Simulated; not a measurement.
Input and output of a self-consistent single point for Li2Se (Fm-3m, 3 atoms in the cell) (unnamed code).

Method: PBE (plane waves, PAW; the unnamed code).

The change in words: lattice scaled by 1.015; basis.ecutwfc: 420 eV → 250 eV. Reference geometry:
```
CELL_PARAMETERS angstrom
      0.00000     3.00729     3.00729
      3.00729     0.00000     3.00729
      3.00729     3.00729     0.00000
ATOMIC_POSITIONS crystal
  Li 0.75000 0.75000 0.75000
  Li 0.25000 0.25000 0.25000
  Se 0.00000 0.00000 0.00000
```

Reference input (self-consistent single point, DFT, PBE, plane waves, default PAW files): basis.ecutwfc = 420 eV; kpoints.mp_grid.grid = 5 5 5; hamiltonian.xc = pbe; hamiltonian.pseudopotentials = {kind: paw} (the program's default PAW files); scf.occupations.method = fixed. This run's input differs from it in these lines:

Unnamed-code input:
```diff
@@ -2,5 +2,5 @@
   lattice:
-    - [0.000000, 3.007293, 3.007293]
-    - [3.007293, 0.000000, 3.007293]
-    - [3.007293, 3.007293, 0.000000]
+    - [0.000000, 3.052402, 3.052402]
+    - [3.052402, 0.000000, 3.052402]
+    - [3.052402, 3.052402, 0.000000]
   atoms:
@@ -10,3 +10,3 @@
 basis:
-  ecutwfc: 420.0
+  ecutwfc: 250.0
 kpoints:
```

Output, abridged:

```
SCF iter   1: F=—  HF=-5881.847860 eV  |F-HF|=—  |Δ(HF+E_count)|=         —  Δρ=1.02e-3  dr2=9.39e-5  ethr=1.77e-3  ⟨swp⟩=3.1  Hψ=566  notcnv=0  defer=14
all-band conjugate gradients solve this SCF's bands
preconditioner: auto → none
SCF iter   2: F=—  HF=-5881.805900 eV  |F-HF|=—  |Δ(HF+E_count)|=   4.20e-2  Δρ=2.05e-3  dr2=3.10e-3  ethr=4.27e-7  ⟨swp⟩=4.0  Hψ=525  notcnv=0  defer=16
SCF iter   3: F=—  HF=-5881.802910 eV  |F-HF|=—  |Δ(HF+E_count)|=   2.99e-3  Δρ=1.11e-3  dr2=6.83e-4  ethr=4.27e-7  ⟨swp⟩=2.8  Hψ=347  notcnv=0  defer=16
SCF iter   4: F=—  HF=-5881.802677 eV  |F-HF|=—  |Δ(HF+E_count)|=   2.33e-4  Δρ=3.60e-4  dr2=3.73e-5  ethr=4.27e-7  ⟨swp⟩=2.0  Hψ=284  notcnv=0  defer=16
SCF iter   5: F=—  HF=-5881.802975 eV  |F-HF|=—  |Δ(HF+E_count)|=   2.98e-4  Δρ=9.46e-6  dr2=4.81e-8  ethr=4.55e-10  ⟨swp⟩=6.0  Hψ=746  notcnv=0
SCF iter   6: F=-5881.802975 eV  HF=-5881.802975 eV  |F-HF|=1.73e-9  |Δ(HF+E_count)|=   2.63e-8  Δρ=1.93e-6  dr2=1.07e-9  ethr=2.19e-10  ⟨swp⟩=2.1  Hψ=541  notcnv=0
SCF 1 converged in 6 iterations: F = -5881.802975 eV  dr2 = 1.07e-9
Free energy (F): -5881.802975 eV
Internal energy: -5881.802975 eV  (E = F + TS)
E sigma→0 (E₀):  -5881.802975 eV
Fermi energy:    3.004307 eV
--- Forces (eV/Å), atoms counted from 1 ---
  atom   1  Li     0.00000000     0.00000000     0.00000000
   [... zero for the other atoms too ...]
--- Stress (GPa, compression-positive) ---
       -1.522949      -0.000000       0.000000
        0.000000      -1.522949       0.000000
        0.000000       0.000000      -1.522949
  P = ⅓ Tr σ = -1.5229 GPa (-15.229 kbar)
  The stress holds the Pulay correction. Without it, at fixed plane waves, as pw.x and ABINIT print it: P = -11.2251 GPa
```

The run converged in 6 iterations. Against the reference run the free energy goes up by 154 meV/atom, the pressure goes from -0.13 to -1.52 GPa and the gap on the mesh goes from 3.240 to 3.175 eV.

The starting cell comes from a database of computed structures (which also holds hypothetical and non-ambient phases and stackings), without a prior relaxation at this level. Its lattice was rescaled by a random factor within 2.5 % of one. For this run, on top of that: lattice scaled by 1.015. The unnamed code's pressure includes its estimate of the finite-basis (Pulay) stress. Without the estimate this run gives -11.23 GPa. The cutoff lies below the one recommended for these files.
